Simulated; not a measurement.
The parent structure is P (space group Cmce, No. 64; a = 3.323 Å, b = 10.186 Å, c = 4.158 Å; layered, stacked along the Cartesian y axis; relaxed with 0.1 eV smearing). Axes: x, y, z lie along a, b, c of the conventional cell.

Computed with plane-wave PAW DFT at the PBE-D3(BJ) level (unnamed code 420 eV), no spin-orbit coupling, earlier PAW set.

One thing is altered: the cell is compressed by 4.81 % along z with no lateral relaxation, atoms relaxed at fixed cell.

Question: What happens to the stress?

Answer: The stress (xx, yy, zz, yz, xz, xy; compression positive) amounts to (2.3, 0.0, 1.9, 0.0, 0.0, 0.0) GPa.

Question: Estimate the effect on the energy relative to the base.

Answer: The energy increases by 5.1 meV/atom.

The cells carry an imposed strain or load. No phonon test of stability was made.
